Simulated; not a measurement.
Step 3 of the relaxation of Al interstitial in epsilon TaN, charge 0: positions (Å) and forces (eV/Å). All values below come from PBE, PAW (plane waves to 420 eV). 4×4×4 Γ-centred k-points, no spin polarisation. The relaxation began from host sites. No random moves were made, so the site's symmetry is held. Other starts of this defect can end lower.

```
73
Lattice="10.4545 0.0000 0.0000 -5.2273 9.0539 0.0000 0.0000 0.0000 8.7642" Properties=species:S:1:pos:R:3:forces:R:3 pbc="T T T"
Ta    -0.0111    -0.0192    -0.0277    0.1112    0.1925    0.2994
Ta    -0.2656     2.9484     1.4607   -1.6342   -0.5019    0.0000
Ta     2.6862     1.2442     1.4607    0.3824   -1.6662    0.0000
N     -1.0794     1.7407    -0.0501    0.0944    0.0061   -0.0498
N      2.0472    -0.0644    -0.0501   -0.0419    0.0848   -0.0498
N      1.6124     2.7928    -0.0785   -0.4003   -0.6934   -1.4033
Ta    -0.0111    -0.0192     2.9492    0.1112    0.1925   -0.2994
Ta    -0.0244     3.0124     4.4043    0.0878    0.0408   -0.1974
Ta     2.6210     1.4851     4.4043   -0.0086    0.0964   -0.1974
N     -1.0794     1.7407     2.9715    0.0944    0.0061    0.0498
N      2.0472    -0.0644     2.9715   -0.0419    0.0848    0.0498
N      1.6124     2.7928     2.9999   -0.4003   -0.6934    1.4033
Ta     0.0037     0.0064     5.8428   -0.0069   -0.0120    0.0000
Ta    -0.0244     3.0124     7.2814    0.0878    0.0408    0.1974
Ta     2.6210     1.4851     7.2814   -0.0086    0.0964    0.1974
N     -1.0482     1.7680     5.8428    0.0415    0.0634    0.0000
N      2.0553    -0.0238     5.8428    0.0341    0.0676    0.0000
N      1.5921     2.7577     5.8428    0.0113    0.0196    0.0000
Ta    -2.6428     4.5144    -0.0252    0.2202   -0.0811    0.3007
Ta    -2.6171     7.4739     1.4607    0.2124    0.3413    0.0000
Ta     0.0163     5.9796     1.4607   -0.0798    0.0347    0.0000
N     -3.6326     6.2947    -0.0124    0.0543   -0.0130    0.0098
N     -0.5966     4.5147    -0.0239    0.0391   -0.0461    0.0838
N     -1.0195     7.2404     0.0101   -0.0267    0.0340   -0.0118
Ta    -2.6428     4.5144     2.9466    0.2202   -0.0811   -0.3007
Ta    -2.5952     7.5111     4.3942   -0.0008    0.3543   -0.1419
Ta    -0.0092     6.0462     4.3939    0.1609   -0.0627   -0.1758
N     -3.6326     6.2947     2.9338    0.0543   -0.0130   -0.0098
N     -0.5966     4.5147     2.9453    0.0391   -0.0461   -0.0838
N     -1.0195     7.2404     2.9113   -0.0267    0.0340    0.0118
Ta    -2.6099     4.5183     5.8428   -0.0255   -0.0742    0.0000
Ta    -2.5952     7.5111     7.2914   -0.0008    0.3543    0.1419
Ta    -0.0092     6.0462     7.2918    0.1609   -0.0627    0.1758
N     -3.6090     6.2969     5.8428   -0.0825    0.0951    0.0000
N     -0.5625     4.5242     5.8428    0.0816   -0.0284    0.0000
N     -1.0212     7.2746     5.8428   -0.0229   -0.1497    0.0000
Ta     5.2309    -0.0315    -0.0252   -0.1803    0.1502    0.3007
Ta     5.1703     3.0039     1.4607    0.0699   -0.0518    0.0000
Ta     7.7811     1.4704     1.4607    0.1894    0.3546    0.0000
N      4.2081     1.7407    -0.0239   -0.0594    0.0108    0.0838
N      7.2676     0.0015    -0.0124   -0.0384    0.0406    0.0098
N      6.7801     2.7373     0.0101    0.0428   -0.0061   -0.0118
Ta     5.2309    -0.0315     2.9466   -0.1803    0.1502   -0.3007
Ta     5.2408     3.0152     4.3939   -0.1347    0.1080   -0.1758
Ta     7.8024     1.5081     4.3942    0.3072    0.1765   -0.1419
N      4.2081     1.7407     2.9453   -0.0594    0.0108   -0.0838
N      7.2676     0.0015     2.9338   -0.0384    0.0406   -0.0098
N      6.7801     2.7373     2.9113    0.0428   -0.0061    0.0118
Ta     5.2179    -0.0010     5.8428   -0.0515   -0.0592    0.0000
Ta     5.2408     3.0152     7.2918   -0.1347    0.1080    0.1758
Ta     7.8024     1.5081     7.2914    0.3072    0.1765    0.1419
N      4.1993     1.7750     5.8428   -0.0654    0.0565    0.0000
N      7.2578     0.0230     5.8428    0.1236   -0.0238    0.0000
N      6.8106     2.7529     5.8428   -0.1182   -0.0947    0.0000
Ta     2.7440     4.7528    -0.2646    0.2211    0.3830   -0.7209
Ta     2.6179     7.5693     1.4607   -0.1322   -0.2077    0.0000
Ta     5.2462     6.0518     1.4607   -0.1138   -0.2183    0.0000
N      1.5821     6.3795    -0.0326   -0.1381   -0.0389    0.0349
N      4.7338     4.5599    -0.0326    0.0354   -0.1390    0.0349
N      4.1960     7.2677    -0.0147    0.0428    0.0742   -0.0216
Ta     2.7440     4.7528     3.1860    0.2211    0.3830    0.7209
Ta     2.6186     7.6038     4.4037   -0.1126   -0.3047   -0.2471
Ta     5.2758     6.0696     4.4037   -0.2075   -0.2499   -0.2471
N      1.5821     6.3795     2.9540   -0.1381   -0.0389   -0.0349
N      4.7338     4.5599     2.9540    0.0354   -0.1390   -0.0349
N      4.1960     7.2677     2.9361    0.0428    0.0742    0.0216
Ta     2.6352     4.5643     5.8428   -0.0054   -0.0094    0.0000
Ta     2.6186     7.6038     7.2819   -0.1126   -0.3047    0.2471
Ta     5.2758     6.0696     7.2819   -0.2075   -0.2499    0.2471
N      1.5811     6.3479     5.8428    0.0381   -0.0399    0.0000
N      4.7069     4.5432     5.8428   -0.0536    0.0130    0.0000
N      4.2097     7.2913     5.8428   -0.0012   -0.0020    0.0000
Al     2.0103     3.4819     1.4607    1.0723    1.8573    0.0000
```

The cell's energy here lies 0.31 eV above the relaxed end, reached after 8 steps.
